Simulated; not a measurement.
Base system: CrAs in the NiAs type structure (space group P6_3/mmc, No. 194; a = 3.575 Å, c = 5.520 Å; ferromagnetic; relaxed with 0.1 eV smearing). Axes: x lies along a and z along c of the hexagonal cell.

Level of theory: PBEsol, scalar-relativistic without spin-orbit coupling.

One change was made to it. Results:

| quantity | base | after |
|---|---|---|
| largest internal atomic displacement | – | 0.006 Å |
| stress (xx, yy, zz, yz, xz, xy; compression positive) | – | (0.6, 1.3, 0.6, 0.0, 0.0, 0.0) GPa |
| energy relative to the base (free energy F) | 0 meV/atom | +0.5 meV/atom |

Problem. What was done to the base?
A) uniaxial strain ε_yy = −0.78 %
B) uniaxial strain ε_zz = −5.77 %
C) uniaxial strain ε_xx = −2.57 %
D) tensor shear ε_xy = −3.88 %

Solution. A, uniaxial strain ε_yy = −0.78 %. For comparison, the stress in the other runs: tensor shear ε_xy = −3.88 % gives (0.3, -0.6, -0.2, 0.0, 0.0, 3.5) GPa; uniaxial strain ε_zz = −5.77 % gives (5.9, 5.9, 14.4, 0.0, 0.0, 0.0) GPa; uniaxial strain ε_xx = −2.57 % gives (4.3, 2.2, 2.2, 0.0, 0.0, 0.0) GPa.

Other magnetic orders were not ruled out. Each relaxation kept the symmetry of its starting cell; stability was not tested. Real CrAs has the orthorhombic MnP type structure at ambient conditions and a helical antiferromagnetic order at low temperature, so the ferromagnetic NiAs type cell is a model.
